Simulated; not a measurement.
A geometry from early in the relaxation of the (0001) surface of WC-type WN in its 1x1 cell (cut with top plane N, bottom plane W), outermost plane spacing 1.45 Å in the ideal cut.

```
CELL_PARAMETERS angstrom
      2.86804     0.00000     0.00000
     -1.43402     2.48380     0.00000
      0.00000     0.00000    26.50000
ATOMIC_POSITIONS crystal
  W  0.00000 0.00000 0.30957
  N  0.33333 0.66666 0.36352
  W  0.00000 0.00000 0.41786
  N  0.33333 0.66666 0.47317
  W  0.00000 0.00000 0.52853
  N  0.33333 0.66666 0.58306
  W  0.00000 0.00000 0.63996
  N  0.33333 0.66666 0.68434
```

Model: 8-atom slab, N4W4, 10.2 Å thick at the start (thin: gaps and levels are the slab's own), 15x15x1 mesh, Fermi-Dirac 0.1 eV, dipole correction, one frame; symmetry of the start imposed; no spin, no spin-orbit, no U.

Problem. Which of the free atoms feel forces over three tenths of the largest in PBE run with an electronic-structure code, and what are they?

Solution. 

```
atom  Fx (eV/Å)    Fy     Fz
----  ---------  ----  -----
N8         0.00  0.00  -1.05
W7         0.00  0.00   0.81
N6         0.00  0.00  -0.47
```
